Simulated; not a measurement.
CsSnBr3, response to strain

The parent structure is CsSnBr₃ in the cubic perovskite structure (space group Pm-3m, No. 221; a = 5.8962 Å). Axes: x, y, z lie along the cube axes.

Strains are applied to the cell and any free atomic positions relax; under biaxial strain the out-of-plane vector relaxes too; under stress the whole cell relaxes.

Calculations: plane-wave PAW DFT at the PBE level (unnamed code 420 eV), scalar-relativistic without spin-orbit coupling, earlier PAW set.

| variant | pressure | band gap | volume per atom |
|---|---|---|---|
| base | 0.00 GPa | 0.65 eV | 41.00 Å³ |
| biaxial strain −3.18 %, plane normal [110], relaxed out of plane | 0.79 GPa | 0.31 eV | 39.55 Å³ |
| biaxial strain +1.87 %, plane normal [110], relaxed out of plane | -0.36 GPa | 0.68 eV | 41.83 Å³ |
| isotropic strain −4.54 % | 3.7 GPa | zero | 35.66 Å³ |
| uniaxial strain ε_xx = −1.06 % | 0.22 GPa | 0.58 eV | 40.56 Å³ |
| uniaxial strain ε_xx = +3.76 % | -0.60 GPa | 0.68 eV | 42.54 Å³ |
| tensor shear ε_yz = +3.89 % | 0.02 GPa | 0.56 eV | 40.94 Å³ |
| tensor shear ε_xz = +1.52 % | 0.00 GPa | ___ | 40.99 Å³ |
| uniaxial stress, 2 GPa compression along x | – | 0.39 eV | 39.88 Å³ |

Problem. Some entries are withheld; estimate them.

Solution. 
- tensor shear ε_xz = +1.52 %, band gap: 0.61 eV

A case with no gap was solved on a k-mesh chosen for an insulator, which is coarse for it. Stability under load was not tested beyond the relaxation. The final runs are not spin-polarised. Many cubic perovskites are stable only at high temperature; tilts and polar distortions were not tested. The zero or small gap of CsSnBr3 under isotropic strain −4.54 % can change with the level of theory.
